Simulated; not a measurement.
Structure of amorphous Si20Al32O88 (periodic cell):

```yaml
crystal:
  lattice:
    - [11.98963, 0.02638, -0.05372]
    - [0.02638, 11.80576, 0.29666]
    - [-0.05372, 0.29666, 11.63661]
  atoms:
    - { symbol: Si, position: [0.93980, 0.40575, 0.08135] }
    - { symbol: Si, position: [0.81265, 0.10183, 0.79382] }
    - { symbol: Si, position: [0.59219, 0.05099, 0.76493] }
    - { symbol: Si, position: [0.92801, 0.72766, 0.66649] }
    - { symbol: Si, position: [0.78379, 0.35610, 0.79244] }
    - { symbol: Si, position: [0.55136, 0.40700, 0.87544] }
    - { symbol: Si, position: [0.47696, 0.04716, 0.14432] }
    - { symbol: Si, position: [0.79039, 0.60646, 0.04163] }
    - { symbol: Si, position: [0.14261, 0.01153, 0.54357] }
    - { symbol: Si, position: [0.57881, 0.50050, 0.44218] }
    - { symbol: Si, position: [0.03412, 0.37486, 0.77626] }
    - { symbol: Si, position: [0.54946, 0.24660, 0.43613] }
    - { symbol: Si, position: [0.94001, 0.14592, 0.10089] }
    - { symbol: Si, position: [0.72372, 0.00586, 0.11864] }
    - { symbol: Si, position: [0.30902, 0.65193, 0.82939] }
    - { symbol: Si, position: [0.61261, 0.63650, 0.21205] }
    - { symbol: Si, position: [0.94801, 0.90664, 0.81551] }
    - { symbol: Si, position: [0.16872, 0.47440, 0.97216] }
    - { symbol: Si, position: [0.91575, 0.50909, 0.32544] }
    - { symbol: Si, position: [0.29752, 0.46032, 0.21155] }
    - { symbol: Al, position: [0.01440, 0.35052, 0.50017] }
    - { symbol: Al, position: [0.90259, 0.99813, 0.30851] }
    - { symbol: Al, position: [0.76994, 0.37525, 0.51644] }
    - { symbol: Al, position: [0.18884, 0.25019, 0.34778] }
    - { symbol: Al, position: [0.35444, 0.26353, 0.99083] }
    - { symbol: Al, position: [0.98427, 0.70789, 0.92082] }
    - { symbol: Al, position: [0.44822, 0.63254, 0.62049] }
    - { symbol: Al, position: [0.30740, 0.83498, 0.58868] }
    - { symbol: Al, position: [0.30700, 0.99033, 0.35576] }
    - { symbol: Al, position: [0.89349, 0.12210, 0.54683] }
    - { symbol: Al, position: [0.44969, 0.86279, 0.83485] }
    - { symbol: Al, position: [0.31315, 0.67236, 0.38467] }
    - { symbol: Al, position: [0.31138, 0.22413, 0.58250] }
    - { symbol: Al, position: [0.12469, 0.14114, 0.90197] }
    - { symbol: Al, position: [0.21887, 0.47138, 0.68354] }
    - { symbol: Al, position: [0.37577, 0.20272, 0.25345] }
    - { symbol: Al, position: [0.31658, 0.44361, 0.48820] }
    - { symbol: Al, position: [0.09097, 0.61383, 0.47805] }
    - { symbol: Al, position: [0.17368, 0.66385, 0.09801] }
    - { symbol: Al, position: [0.71654, 0.84921, 0.92259] }
    - { symbol: Al, position: [0.58032, 0.66076, 0.86513] }
    - { symbol: Al, position: [0.41983, 0.59693, 0.03931] }
    - { symbol: Al, position: [0.12699, 0.84413, 0.30192] }
    - { symbol: Al, position: [0.32308, 0.06428, 0.82992] }
    - { symbol: Al, position: [0.18286, 0.88599, 0.80171] }
    - { symbol: Al, position: [0.67244, 0.66693, 0.60437] }
    - { symbol: Al, position: [0.94830, 0.74442, 0.20231] }
    - { symbol: Al, position: [0.69740, 0.02571, 0.39614] }
    - { symbol: Al, position: [0.51501, 0.90141, 0.56155] }
    - { symbol: Al, position: [0.48370, 0.26460, 0.70526] }
    - { symbol: Al, position: [0.37265, 0.81945, 0.17372] }
    - { symbol: Al, position: [0.55710, 0.79054, 0.37600] }
    - { symbol: O, position: [0.84083, 0.03194, 0.44064] }
    - { symbol: O, position: [0.47888, 0.27645, 0.32229] }
    - { symbol: O, position: [0.52383, 0.53090, 0.93387] }
    - { symbol: O, position: [0.16468, 0.03840, 0.80247] }
    - { symbol: O, position: [0.05193, 0.40654, 0.00697] }
    - { symbol: O, position: [0.59748, 0.92265, 0.42723] }
    - { symbol: O, position: [0.18878, 0.51863, 0.14410] }
    - { symbol: O, position: [0.44273, 0.92682, 0.09513] }
    - { symbol: O, position: [0.48570, 0.30566, 0.94343] }
    - { symbol: O, position: [0.85544, 0.83125, 0.88401] }
    - { symbol: O, position: [0.71526, 0.66915, 0.93991] }
    - { symbol: O, position: [0.31286, 0.70890, 0.10011] }
    - { symbol: O, position: [0.09228, 0.75817, 0.17069] }
    - { symbol: O, position: [0.89484, 0.27749, 0.09195] }
    - { symbol: O, position: [0.74374, 0.38028, 0.66148] }
    - { symbol: O, position: [0.44246, 0.04515, 0.28201] }
    - { symbol: O, position: [0.25656, 0.12726, 0.30793] }
    - { symbol: O, position: [0.46891, 0.23547, 0.54954] }
    - { symbol: O, position: [0.59175, 0.98672, 0.64647] }
    - { symbol: O, position: [0.59981, 0.18553, 0.74931] }
    - { symbol: O, position: [0.42680, 0.83314, 0.68146] }
    - { symbol: O, position: [0.18643, 0.90390, 0.63523] }
    - { symbol: O, position: [0.42256, 0.71006, 0.88536] }
    - { symbol: O, position: [0.59237, 0.81587, 0.85245] }
    - { symbol: O, position: [0.16697, 0.70977, 0.38073] }
    - { symbol: O, position: [0.06697, 0.25029, 0.81695] }
    - { symbol: O, position: [0.31092, 0.36803, 0.63805] }
    - { symbol: O, position: [0.15688, 0.94737, 0.41841] }
    - { symbol: O, position: [0.25427, 0.36687, 0.99170] }
    - { symbol: O, position: [0.95404, 0.65661, 0.78686] }
    - { symbol: O, position: [0.40739, 0.48003, 0.13855] }
    - { symbol: O, position: [0.95454, 0.86574, 0.68468] }
    - { symbol: O, position: [0.20638, 0.53507, 0.53993] }
    - { symbol: O, position: [0.26980, 0.32476, 0.23189] }
    - { symbol: O, position: [0.90843, 0.64516, 0.30678] }
    - { symbol: O, position: [0.68902, 0.40417, 0.87825] }
    - { symbol: O, position: [0.65435, 0.74256, 0.28411] }
    - { symbol: O, position: [0.96661, 0.10727, 0.23420] }
    - { symbol: O, position: [0.31412, 0.91194, 0.86816] }
    - { symbol: O, position: [0.02549, 0.06634, 0.56782] }
    - { symbol: O, position: [0.28002, 0.30801, 0.44835] }
    - { symbol: O, position: [0.70970, 0.88484, 0.06463] }
    - { symbol: O, position: [0.40753, 0.16867, 0.10981] }
    - { symbol: O, position: [0.72255, 0.57770, 0.15840] }
    - { symbol: O, position: [0.00822, 0.68756, 0.56576] }
    - { symbol: O, position: [0.90833, 0.41619, 0.79959] }
    - { symbol: O, position: [0.80991, 0.22598, 0.84278] }
    - { symbol: O, position: [0.56235, 0.54204, 0.30974] }
    - { symbol: O, position: [0.81578, 0.44202, 0.38693] }
    - { symbol: O, position: [0.52566, 0.67653, 0.11060] }
    - { symbol: O, position: [0.34095, 0.57215, 0.72250] }
    - { symbol: O, position: [0.23794, 0.10689, 0.54014] }
    - { symbol: O, position: [0.37936, 0.92714, 0.48415] }
    - { symbol: O, position: [0.04741, 0.11932, 0.02605] }
    - { symbol: O, position: [0.80204, 0.09815, 0.65801] }
    - { symbol: O, position: [0.70907, 0.01319, 0.84356] }
    - { symbol: O, position: [0.97208, 0.86914, 0.28713] }
    - { symbol: O, position: [0.09569, 0.62071, 0.97833] }
    - { symbol: O, position: [0.89649, 0.69885, 0.06339] }
    - { symbol: O, position: [0.48298, 0.01438, 0.84283] }
    - { symbol: O, position: [0.60683, 0.07775, 0.11841] }
    - { symbol: O, position: [0.95827, 0.45432, 0.20849] }
    - { symbol: O, position: [0.93045, 0.03944, 0.83393] }
    - { symbol: O, position: [0.05921, 0.26834, 0.39381] }
    - { symbol: O, position: [0.21787, 0.73857, 0.77760] }
    - { symbol: O, position: [0.82790, 0.07382, 0.06056] }
    - { symbol: O, position: [0.05771, 0.84858, 0.88659] }
    - { symbol: O, position: [0.67869, 0.55602, 0.51199] }
    - { symbol: O, position: [0.55508, 0.74160, 0.52740] }
    - { symbol: O, position: [0.27416, 0.15338, 0.93635] }
    - { symbol: O, position: [0.06903, 0.39154, 0.63752] }
    - { symbol: O, position: [0.45750, 0.51539, 0.51174] }
    - { symbol: O, position: [0.30820, 0.52377, 0.34061] }
    - { symbol: O, position: [0.79662, 0.72557, 0.63200] }
    - { symbol: O, position: [0.33929, 0.70368, 0.53009] }
    - { symbol: O, position: [0.42326, 0.75373, 0.31319] }
    - { symbol: O, position: [0.50994, 0.40233, 0.74271] }
    - { symbol: O, position: [0.88639, 0.27531, 0.52836] }
    - { symbol: O, position: [0.01885, 0.49286, 0.42538] }
    - { symbol: O, position: [0.57374, 0.63122, 0.71444] }
    - { symbol: O, position: [0.64729, 0.15633, 0.42788] }
    - { symbol: O, position: [0.62205, 0.36558, 0.45896] }
    - { symbol: O, position: [0.13846, 0.46676, 0.81643] }
    - { symbol: O, position: [0.85185, 0.49093, 0.01050] }
    - { symbol: O, position: [0.36378, 0.17089, 0.72279] }
    - { symbol: O, position: [0.28671, 0.56620, 0.94210] }
    - { symbol: O, position: [0.75632, 0.98776, 0.25810] }
    - { symbol: O, position: [0.26244, 0.89058, 0.24870] }
```

Methods: PBE, scalar-relativistic without spin-orbit coupling; r2SCAN, scalar-relativistic without spin-orbit coupling; HSE06, scalar-relativistic without spin-orbit coupling. Neutral PBE cell, which sets geometry, pressure and energy: sampling: a 2×2×2 Γ-centred mesh; Fermi-Dirac width 0.02 eV; no spin polarisation. Exact exchange is cut at the faces of this 12 Å cell, which leaves hybrid gaps a finite-size error.

Preparation: random packing, a CHGNet melt and quench, and a DFT relaxation. O atoms were pushed apart during the dynamics, to hinder bonds among them. The hot cell started wider than the set density and was brought back towards it in steps. It is the lowest in DFT energy of 4 quenches. It is a model cell: composition and starting density were chosen by hand, and all elements were melted together. No dispersion term was used. The quench was far faster than any real one, so the model tends to hold more defects than a real film. A cell of this size samples the disorder only roughly. The volume was held where the preparation left it and the shape relaxed.

Give the pressure, the energy against reference phases and the spacing of the highest filled and lowest empty levels.


The pressure on a 2×2×2 Γ-centred mesh comes out as 4.12 GPa and the largest force and stress component on that mesh (the relaxation ran on the zone centre alone) is 0.03 eV/Å and 4.1 GPa. The energy relative to corundum + alpha cristobalite (lowest mix at this level among the phases computed, not always the ambient ones) is 0.154 eV/atom and the level gap on a 2×2×2 Γ-centred mesh (PBE) comes out as 3.80 eV. The level gap at the zone centre (PBE) is 3.81 eV, the level gap at the zone centre (r2SCAN) is 4.43 eV and the level gap at the zone centre (HSE06) is 5.56 eV. The distance between the nearest levels spread over more than a fifth of the atoms or a third of the atoms of their main element (six at least) (PBE, zone centre) is 4.61 eV.

At PBE and the zone centre, how localised are the states just below and above the Fermi level (participation number: the atoms over which a state spreads)?

The highest filled state is spread over 3.2 atoms' worth, largest on O81, with weights by element (charge in smoothed Voronoi cells) O 0.95, Si 0.02, Al 0.02. The lowest empty state is spread over 99.3 atoms' worth, largest on Al47, with weights by element (charge in smoothed Voronoi cells) O 0.62, Al 0.29, Si 0.08.

At PBE the levels at the filled edge of the gap are localised (band-tail or defect states), and the nearest spread-out levels lie 4.6 eV apart at the zone centre.

Neighbours within Si-Si 2.60 Å, Si-Al 2.55 Å, Si-O 2.22 Å, Al-Al 2.66 Å, Al-O 2.26 Å, O-O 1.58 Å count as bonded. Two cations that share two anions don't count as bonded, nor two that share one unless they lie closer than Si-Si 2.38 Å, Si-Al 2.48 Å, Al-Al 2.59 Å.

Added carriers, by PBE, scalar-relativistic without spin-orbit coupling run with an electronic-structure code on the zone centre alone. Charged cells keep the cell fixed and stand in a uniform background, with no image correction, at a width of 0.01 eV; where the count is odd the moment is locked at 1 μB, unless the neutral cell bore moments. Each starts from the undistorted neutral geometry alone. PBE's self-interaction favours spread-out carriers, so it can miss traps that a hybrid finds.

What happens at PBE when the cell takes an extra electron and the atoms relax?

Relaxation lowers the charged cell by 0.04 eV. The largest moves are O109 0.05 Å, Al47 0.04 Å, O111 0.03 Å, O136 0.03 Å. The level that holds the added charge spreads over 79.7 atoms' worth, most on Al47 (weight 0.06): a carrier spread over the cell. No bond crosses its cut-off with a change of over 0.15 Å (metal-metal contacts aside). Made neutral again at that geometry, the cell lies +0.05 eV from the neutral start.

What happens at PBE when the cell takes a hole and the atoms relax?

Relaxation lowers the charged cell by 0.14 eV. The largest moves are Si18 0.08 Å, O61 0.07 Å, O83 0.06 Å, Al27 0.04 Å. The level that was emptied spreads over 8.0 atoms' worth, most on O81 (weight 0.30): a partly localised carrier. No bond crosses its cut-off with a change of over 0.15 Å (metal-metal contacts aside). Made neutral again at that geometry, the cell lies +0.24 eV from the neutral start.
